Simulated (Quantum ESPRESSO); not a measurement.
Quantum ESPRESSO run on Ga₂O₃ (C2/m, 10 atoms in the cell): self-consistent single point

Method: PBEsol, GBRV 1.5 ultrasoft (PBESOL) pseudopotentials (plane waves; Quantum ESPRESSO).

Input:

```fortran
&control
   calculation = 'scf',
   prefix = 'Ga2O3',
   outdir = './out',
   pseudo_dir = './',
   tprnfor = .true.,
   tstress = .true.,
/
&system
   ibrav = 0,
   nat = 10,
   ntyp = 2,
   ecutwfc = 50,
   ecutrho = 250,
   occupations = 'smearing',
   smearing = 'gaussian',
   degauss = 0.00147,
/
&electrons
   conv_thr = 1.0e-11,
/
ATOMIC_SPECIES
Ga    69.7230  ga_pbesol_v1.4.uspp.F.UPF
O     15.9990  o_pbesol_v1.2.uspp.F.UPF
CELL_PARAMETERS angstrom
   6.114446000    -1.517385000     0.000000000
   6.114446000     1.517385000     0.000000000
  -1.378314000     0.000000000     5.626619000
ATOMIC_POSITIONS crystal
Ga    0.341160000    0.341160000    0.685270000
Ga    0.658840000    0.658840000    0.314730000
Ga    0.909530000    0.909530000    0.205210000
Ga    0.090470000    0.090470000    0.794790000
O     0.503530000    0.503530000    0.743340000
O     0.496470000    0.496470000    0.256660000
O     0.826630000    0.826630000    0.436770000
O     0.173370000    0.173370000    0.563230000
O     0.164500000    0.164500000    0.109150000
O     0.835500000    0.835500000    0.890850000
K_POINTS automatic
5 5 3  0 0 0
```

Log, with long lists cut:

```
     Message from routine setup:
     using ibrav=0 with symmetry is DISCOURAGED, use correct ibrav instead
     G-vector sticks info
     --------------------
     sticks:   dense  smooth     PW     G-vecs:    dense   smooth      PW
     Sum        1321    1053    343                47043    33635    5999

     bravais-lattice index     =            0
     lattice parameter (alat)  =      11.9051  a.u.
     unit-cell volume          =     704.5746 (a.u.)^3
     number of atoms/cell      =           10
     number of atomic types    =            2
     number of electrons       =       112.00
     number of Kohn-Sham states=           67
     kinetic-energy cutoff     =      50.0000  Ry
     charge density cutoff     =     250.0000  Ry
     scf convergence threshold =      1.0E-11
     mixing beta               =       0.7000
     number of iterations used =            8  plain     mixing
     Exchange-correlation= SLA  PW   PSX  PSC
                           (   1   4  10   8   0   0   0)

     crystal axes: (cart. coord. in units of alat)
               a(1) = (   0.970560  -0.240858   0.000000 )
               a(2) = (   0.970560   0.240858   0.000000 )
               a(3) = (  -0.218783   0.000000   0.893126 )

     reciprocal axes: (cart. coord. in units 2 pi/alat)
               b(1) = (  0.515166 -2.075911  0.126197 )
               b(2) = (  0.515166  2.075911  0.126197 )
               b(3) = ( -0.000000  0.000000  1.119662 )

     ./ga_pbesol_v1.4.uspp.F.UPF
     Pseudo is Ultrasoft + core correction, Zval = 19.0
     Using radial grid of  871 points,  6 beta functions with:
     Q(r) pseudized with  8 coefficients,  rinner =    1.250   1.250   1.250
                                                       1.250   1.250

     ./o_pbesol_v1.2.uspp.F.UPF
     Pseudo is Ultrasoft + core correction, Zval =  6.0
     Using radial grid of  737 points,  5 beta functions with:
     Q(r) pseudized with  8 coefficients,  rinner =    0.900   0.900   0.900
                                                       0.900   0.900

     atomic species   valence    mass     pseudopotential
     Ga               19.00    69.72300     Ga( 1.00)
     O                 6.00    15.99900     O ( 1.00)

      4 Sym. Ops., with inversion, found

   Cartesian axes

     site n.     atom                  positions (alat units)
         1        Ga     tau(   1) = (   0.5123073   0.0000000   0.6120327  )
         2        Ga     tau(   2) = (   1.2100304   0.0000000   0.2810937  )
         3        Ga     tau(   3) = (   1.7206110   0.0000000   0.1832785  )
         4        Ga     tau(   4) = (   0.0017266   0.0000000   0.7098479  )
         5        O      tau(   5) = (   0.8147823   0.0000000   0.6638966  )
         6        O      tau(   6) = (   0.9075553   0.0000000   0.2292298  )
         7        O      tau(   7) = (   1.5090307   0.0000000   0.3900908  )
         8        O      tau(   8) = (   0.2133069   0.0000000   0.5030356  )
         9        O      tau(   9) = (   0.2954342   0.0000000   0.0974847  )
        10        O      tau(  10) = (   1.4269035   0.0000000   0.7956417  )

     number of k points=    24  Gaussian smearing, width (Ry)=  0.0015
                       cart. coord. in units 2pi/alat
        k(    1) = (   0.0000000   0.0000000   0.0000000), wk =   0.0266667
        k(    2) = (   0.0000000   0.0000000   0.3732208), wk =   0.0533333
        k(    3) = (   0.1030333   0.4151823   0.0252393), wk =   0.1066667
   [... 21 lines left out ...]

     Dense  grid:    47043 G-vectors     FFT dimensions: (  60,  60,  60)

     Smooth grid:    33635 G-vectors     FFT dimensions: (  54,  54,  50)

     Initial potential from superposition of free atoms

     starting charge     108.0000, renormalised to     112.0000

     Self-consistent Calculation

     iteration #  1     ecut=    50.00 Ry     beta= 0.70
     Davidson diagonalization with overlap
     ethr =  1.00E-02,  avg # of iterations =  3.3

     total energy              =   -1847.03509895 Ry
     estimated scf accuracy    <      12.22485997 Ry

     iteration #  2     ecut=    50.00 Ry     beta= 0.70
     Davidson diagonalization with overlap
     ethr =  1.00E-02,  avg # of iterations =  2.0

     total energy              =   -1851.94388976 Ry
     estimated scf accuracy    <      11.10063735 Ry

     iteration #  3     ecut=    50.00 Ry     beta= 0.70
     Davidson diagonalization with overlap
     ethr =  9.91E-03,  avg # of iterations =  2.0

     total energy              =   -1853.83019170 Ry
     estimated scf accuracy    <       0.44372602 Ry

   [... 9 blocks of this kind left out ...]

     iteration # 13     ecut=    50.00 Ry     beta= 0.70
     Davidson diagonalization with overlap
     ethr =  3.54E-13,  avg # of iterations =  4.6

     total energy              =   -1853.87251299 Ry
     estimated scf accuracy    <          1.3E-11 Ry

     iteration # 14     ecut=    50.00 Ry     beta= 0.70
     Davidson diagonalization with overlap
     ethr =  1.00E-13,  avg # of iterations =  1.0

     End of self-consistent calculation

          k = 0.0000 0.0000 0.0000 (  4213 PWs)   bands (ev):

   -82.7749 -82.7749 -82.7655 -82.7653 -82.7205 -82.7203 -82.6240 -82.6237
   -82.6022 -82.6019 -82.6010 -82.6004  -9.7746  -8.5412  -8.5249  -8.4323
    -7.9332  -7.9179  -3.7302  -3.6769  -3.6713  -3.6265  -3.5070  -3.4977
    -3.4806  -3.4798  -3.4242  -3.2871  -3.2817  -3.2785  -3.2385  -3.2257
    -3.2062  -3.2041  -3.1474  -3.0625  -2.9122  -2.8714   2.0232   3.1154
     4.3328   4.8812   5.5463   6.4507   6.5075   6.8755   7.1105   7.2465
     7.4694   7.5043   8.1728   8.4399   8.4414   8.6381   8.8412   9.1184
    11.4855  14.7723  15.7811  15.8551  16.8099  17.7786  18.4713  18.5084
    20.2648  21.4132  21.7147

          k = 0.0000 0.0000 0.3732 (  4225 PWs)   bands (ev):

   -82.7750 -82.7749 -82.7654 -82.7653 -82.7205 -82.7204 -82.6240 -82.6237
   -82.6021 -82.6019 -82.6010 -82.6005  -9.5907  -8.8631  -8.5385  -8.3063
    -8.0133  -7.8733  -3.7008  -3.6799  -3.6739  -3.6331  -3.6174  -3.5466
    -3.4686  -3.4394  -3.4143  -3.3234  -3.3166  -3.2830  -3.2675  -3.2227
    -3.2028  -3.1698  -3.1447  -3.0508  -3.0034  -2.6166   2.5111   3.4664
     3.9011   4.8767   5.8048   6.4812   6.4834   6.8568   7.0392   7.1117
     7.2042   7.5314   7.7625   7.9581   8.4651   8.5517   8.6034   8.8485
    12.9246  14.7635  15.6578  16.1045  16.7005  17.2564  18.6215  18.9348
    20.8142  21.0629  21.4406

   [... 22 blocks of this kind left out ...]

     the Fermi energy is    10.7434 ev

!    total energy              =   -1853.87251299 Ry
     estimated scf accuracy    <          7.5E-13 Ry
     smearing contrib. (-TS)   =      -0.00000000 Ry
     internal energy E=F+TS    =   -1853.87251299 Ry

     The total energy is F=E-TS. E is the sum of the following terms:
     one-electron contribution =   -1414.12194977 Ry
     hartree contribution      =     768.60002737 Ry
     xc contribution           =    -236.20304097 Ry
     ewald contribution        =    -972.14754962 Ry

     convergence has been achieved in  14 iterations

     Forces acting on atoms (cartesian axes, Ry/au):

     atom    1 type  1   force =     0.00107417    0.00000000    0.00106461
     atom    2 type  1   force =    -0.00107417    0.00000000   -0.00106461
     atom    3 type  1   force =     0.00073372    0.00000000   -0.00060893
     atom    4 type  1   force =    -0.00073372   -0.00000000    0.00060893
     atom    5 type  2   force =    -0.00136998    0.00000000   -0.00125580
     atom    6 type  2   force =     0.00136998    0.00000000    0.00125580
     atom    7 type  2   force =    -0.00070346   -0.00000000    0.00197860
     atom    8 type  2   force =     0.00070346   -0.00000000   -0.00197860
     atom    9 type  2   force =     0.00520685    0.00000000    0.00199044
     atom   10 type  2   force =    -0.00520685    0.00000000   -0.00199044

     Total force =     0.009180     Total SCF correction =     0.000005

          total   stress  (Ry/bohr**3)                   (kbar)     P=       28.98
   0.00018922   0.00000000   0.00000625           27.83        0.00        0.92
   0.00000000   0.00021613   0.00000000            0.00       31.79        0.00
   0.00000625   0.00000000   0.00018575            0.92        0.00       27.33

   JOB DONE.
```

The run converged in 14 iterations.

The starting cell comes from a database of computed structures (which also holds hypothetical and non-ambient phases and stackings), without a prior relaxation at this level. Its lattice was rescaled by a random factor within 2.5 % of one.

Cost on one core of a shared machine: roughly 3 min.
